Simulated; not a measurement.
Start of a relaxation of zinc blende InP, (111) cell, strained to AlAs (held in plane at the lattice of AlAs):

```
CELL_PARAMETERS angstrom
      4.05084     0.00000     0.00000
     -2.02542     3.50813     0.00000
      0.00000     0.00000    10.59829
ATOMIC_POSITIONS crystal
  In 0.00000 0.00000 0.00000
  P  0.00000 0.00000 0.25000
  In 0.33333 0.66667 0.33333
  P  0.33333 0.66667 0.58333
  In 0.66667 0.33333 0.66667
  P  0.66667 0.33333 0.91667
```

Computed with PBE (plane waves to 420 eV, PAW). Spin–orbit coupling is left out. Its k-point mesh 9×9×3, Fermi–Dirac width 0.01 eV.

Held fixed: cell quantities a, b, angles; free forces relaxed under 0.01 eV/Å.

Task: What does it relax into, and how much energy is released?

Result: The energy falls by 0.067 eV, and the end has space group R3m, which the start had and the run cannot lower.

```
CELL_PARAMETERS angstrom
      4.05084     0.00000     0.00000
     -2.02542     3.50813     0.00000
      0.00000     0.00000    10.55763
ATOMIC_POSITIONS crystal
  In 0.00000 0.00000 0.00351
  P  0.00000 0.00000 0.24649
  In 0.33333 0.66667 0.33684
  P  0.33333 0.66667 0.57982
  In 0.66667 0.33333 0.67018
  P  0.66667 0.33333 0.91316
```
